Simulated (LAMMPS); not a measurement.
Chemical order in Pd (fcc) with 75 % of Pd sites Pt, bulk, by atom swaps with MD.

Model: classical MD, pair style eam, the elements' _u3.eam files (universal-3 set of Foiles, Baskes and Daw) (LAMMPS).

```json
[
 {"T (K)": "400", "Warren-Cowley parameter Pd-Pt, first shell (negative: neighbours more often than at random; error set to 0.002 at least)": "0.103 ± 0.005", "energy change": "-2 meV/atom"},
 {"T (K)": "600", "Warren-Cowley parameter Pd-Pt, first shell (negative: neighbours more often than at random; error set to 0.002 at least)": "0.064 ± 0.003", "energy change": "-1 meV/atom"},
 {"T (K)": "990", "Warren-Cowley parameter Pd-Pt, first shell (negative: neighbours more often than at random; error set to 0.002 at least)": "0.041 ± 0.003", "energy change": "2 meV/atom"}
]
```

The energy change is the mean potential energy after the swaps minus that of the random alloy at the same temperature. At 990 K thermal noise is about as large as this change, so its positive sign doesn't show that clustering costs energy.

The ± values are statistical; the model's systematic error is not in them.
